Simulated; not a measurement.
GaN under load (space group P6_3mc), PBEsol, rigid bands. Condition of this run: uniaxial stress zz = -3 GPa (compression positive) (the target of the relaxation). Band gap 1.80 eV, N_c = 1.68e18 cm⁻³ and N_v = 8.73e19 cm⁻³ at 300 K, conductivity masses along y (a = (3.18, 0.00, 0.00) Å; b = (-1.59, 2.75, 0.00) Å; c = (0.00, 0.00, 5.23) Å) of 0.183 mₑ (electrons) and 1.22 mₑ (holes). Take k_BT = 0.02585 eV.

What thermal injection velocity √(2k_BT/πm) limits a ballistic channel along the direction named?

1.26e7 cm/s for electrons and 4.87e6 cm/s for holes, a ratio of √(m_h/m_e) = 2.58, for dilute carriers.

What built-in voltage has an abrupt junction with N_A = 1e17 and N_D = 1e17 cm⁻³, all dopants ionised?

V_bi = E_g/e − (k_BT/e) ln(N_c N_v/(N_A N_D)) = 1.80 − 0.02585 × 9.59 = 1.55 V, for the computed gap.

A film of it is 3 nm thick, with its normal along the direction named. Estimate the confinement energies in an infinite well.

ħ²π²/(2m t²) = 0.376 eV·nm²/(m/mₑ × t²) gives 228 meV for electrons and 34.2 meV for holes, so the gap would widen to about 2.06 eV. Finite barriers and nonparabolic bands lower this, and with several valleys or bands the heaviest mass along the normal sets the lowest level, not this average.

Rigid bands with the computed gap; masses take one relaxation time for all states. Spin-orbit coupling is left out; where it splits the top of the valence band, N_v and the p-type Seebeck coefficient come out somewhat high without it.
